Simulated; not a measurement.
Input:

```yaml
crystal:
  lattice:
    - [4.43071, 0.00000, 0.00000]
    - [0.00000, 4.43071, 0.00000]
    - [0.00000, 0.00000, 4.43071]
  atoms:
    - { symbol: Co, position: [0.85500, 0.64500, 0.35500] }
    - { symbol: Co, position: [0.64500, 0.35500, 0.85500] }
    - { symbol: Co, position: [0.35500, 0.85500, 0.64500] }
    - { symbol: Co, position: [0.14500, 0.14500, 0.14500] }
    - { symbol: Si, position: [0.15682, 0.34318, 0.65682] }
    - { symbol: Si, position: [0.34318, 0.65682, 0.15682] }
    - { symbol: Si, position: [0.65682, 0.15682, 0.34318] }
    - { symbol: Si, position: [0.84318, 0.84318, 0.84318] }
```

Method: PBE, rigid bands (plane waves, PAW, scalar-relativistic). Condition of this run: functional PBE, cell relaxed with it. How the cell was made: cell and atoms relaxed with PBE.

Q: Is this a good metal at this level?

A: No. No gap is resolved, and few carriers conduct, as in a semimetal or a zero-gap semiconductor. N(E_F) = 1.33 states/eV a cell at 300 K and the Drude plasma energy along the best axis is 0.92 eV, against 9 to 13 eV for Cu, Ag and Al at such levels.

Spin-orbit coupling is left out; it can open or close a small gap.

Treated as nonmagnetic (a ferromagnetic start lost its moment, other orders weren't tried): CoSi (P2_13).
